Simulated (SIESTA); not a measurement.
# Short convergence ladders for Be (P-3m1, 2 atoms in the cell)

```
CELL_PARAMETERS angstrom
      1.13928    -1.97328     0.00000
      1.13928     1.97328     0.00000
      0.00000     0.00000     3.56210
ATOMIC_POSITIONS crystal
  Be 0.33333 0.66667 0.26404
  Be 0.66667 0.33333 0.75000
```

Base method: SIESTA with GGA PBE, numerical atomic orbitals DZP, PseudoDojo PBE standard norm-conserving potentials (rewritten from UPF to PSML).

Base settings: XC.functional = GGA; XC.authors = PBE; potentials = PseudoDojo PBE standard; PAO.BasisSize = DZP; PAO.EnergyShift = 0.01 Ry; MeshCutoff = 400 Ry; kgrid.MonkhorstPack = 6 6 3; OccupationFunction = FD; ElectronicTemperature = 0.1 eV; PAO.Polarization.NonPerturbative = true.

**The cutoff for other potential files**

Level: DFT, GGA PBE, numerical atomic orbitals DZP, PseudoDojo PBE stringent norm-conserving potentials (rewritten from UPF to PSML).

In this ladder: pseudopotentials = PseudoDojo PBE stringent.

The second cell is the first with its lattice scaled by 0.98.

The k-mesh stays at the base's, so the ladder's end is converged at best in this setting alone.

Only quantities that move along the ladder and can be compared are tabulated.

| MeshCutoff | free energy less the last step's (meV/atom) | energy of the compressed cell less the first (meV/atom) | pressure (GPa) | largest difference of a force vector from the last step's (eV/Å) |
|---|---|---|---|---|
| 180 Ry (182 Ry used) | -55.42 | 2.73 | -3.56 | 0.014 |
| 220 Ry (223 Ry used) | -29.50 | 0.60 | -4.30 | 0.009 |
| 280 Ry (282 Ry used) | -16.20 | -0.01 | -4.50 | 0.001 |
| 340 Ry (349 Ry used) | -6.15 | -0.92 | -4.82 | 0.005 |
| 400 Ry (409 Ry used) | -5.01 | -1.02 | -4.83 | 0.001 |
| 480 Ry (502 Ry used) | -1.56 | -1.09 | -4.88 | 0.003 |
| 600 Ry (635 Ry used) | -1.21 | -1.15 | -4.91 | 0.001 |
| 800 Ry (892 Ry used) | 0.00 | -1.32 | -4.92 | 0.000 |

Coarsest MeshCutoff that holds the pressure within 0.5 GPa of the last step, with all finer ones: 280 Ry (282 Ry used); the step before is off by 0.62 GPa.

Coarsest MeshCutoff that holds the forces within 0.01 eV/Å of the last step, with all finer ones: 220 Ry (223 Ry used); the step before is off by 0.014 eV/Å.

State of the energy of the compressed cell less the first at the end of the ladder: still drifting one way, by 0.22 meV/atom over the last two steps, so the last step is no safe reference.

**The setting basis size**

Level: DFT, GGA PBE, numerical atomic orbitals TZDP, PseudoDojo PBE standard norm-conserving potentials (rewritten from UPF to PSML).

Moved along: PAO.BasisSize.

The second cell is the first with its lattice scaled by 0.98.

The k-mesh and MeshCutoff stay at the base's, so the ladder's end is converged at best in this setting alone.

The sets are ordered by size and need not be nested.

Only quantities that move along the ladder and can be compared are tabulated.

| basis (functions) | energy of the compressed cell less the first (meV/atom) | pressure (GPa) | largest difference of a force vector from the last step's (eV/Å) |
|---|---|---|---|
| SZ (4) | 4123.73 | 1291.23 | 1.688 |
| DZ (6) | 441.15 | 130.13 | 1.519 |
| SZP (10) | 3.64 | -3.58 | 0.061 |
| DZP (12) | 4.26 | -3.37 | 0.045 |
| TZP (14) | 5.38 | -2.98 | 0.030 |
| TZDP (20) | 10.05 | -0.93 | 0.000 |

Coarsest basis (functions) that holds the energy of the compressed cell less the first within 2 meV/atom: not settled: the last two steps still differ by 4.7 meV/atom, over half the tolerance, so the ladder does not show it.

Coarsest basis (functions) that holds the forces within 0.02 eV/Å: not settled: the last two steps still differ by 0.030 eV/Å, over half the tolerance, so the ladder does not show it.

Coarsest basis (functions) that holds the pressure within 1 GPa: not settled: the last two steps still differ by 2.0 GPa, over half the tolerance, so the ladder does not show it.

On the base run: the starting cell has typed, rounded lattice constants, without a prior relaxation at this level. Its lattice was rescaled by up to half a per cent. One atom was moved a little off its hcp site on purpose, which lowers the symmetry to P-3m1. Values carry the incompleteness of an atom-centred basis. In the base run, with a pressure of about -3 GPa the cell is away from its equilibrium volume at this level. Without a gap this k-mesh is coarse (it stands for a supercell whose shortest vector is 11 Å).
